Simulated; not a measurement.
**What uniaxial strain ε_zz = +1.18 % does to NiPt**

The parent structure is NiPt (space group P4/mmm, No. 123; a = 2.681 Å, c = 3.571 Å; ferromagnetic; a cell from a computed database, its experimental status unchecked; relaxed with 0.1 eV smearing). Axes: x, y, z lie along a, b, c of the conventional cell.

Perturbation: uniaxial strain ε_zz = +1.18 %, all other strain components held at zero, atoms relaxed at fixed cell.

Method: PBEsol, no SOC. Γ-centred 21×21×16 mesh, Fermi–Dirac width 0.1 eV.

Volume per atom: 12.99 Å³ (base 12.84 Å³)
Energy relative to the base (free energy F): +1.6 meV/atom
Pressure (mean of the normal stresses, compression positive): -2.6 GPa (base 0.0 GPa)
Band gap: zero (base zero)
Magnetic state: ferromagnetic (base ferromagnetic)
Largest site moment: 0.63 μB (base 0.59 μB; both are lowered by the wide smearing: the unstrained crystal has 0.69 μB at a width of 0.05 eV on a 17×17×13 mesh)
Stress (xx, yy, zz, yz, xz, xy; compression positive): (-2.2, -2.2, -3.5, 0.0, 0.0, 0.0) GPa

The magnetic state is the one reached from the starting moments; the real material's order can differ, and small cells can't hold many antiferromagnetic ones. Stability against distortions was not tested.
